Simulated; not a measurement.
Terminations of the (111) face of LaB6 against the chemical potential of B. Δμ(B) runs from -0.65 eV (La-rich) to 0 (B-rich), a span set by the bulk's formation energy; reservoirs: alpha boron, fcc La. Values are surface energies in J/m², without vibrational terms. Labels give the top and bottom planes; other terminations than these are not in the comparison.

Calculation: PBE (plane waves to 420 eV, PAW).

Terminations: 3 B / 3 B (stoichiometric); La / La (excess 1 La).

Problem. Which termination is lowest at each limit, and at what surface energy?

Solution. La-rich: 3 B / 3 B (stoichiometric), 1.56 J/m²; B-rich: 3 B / 3 B (stoichiometric), 1.56 J/m².
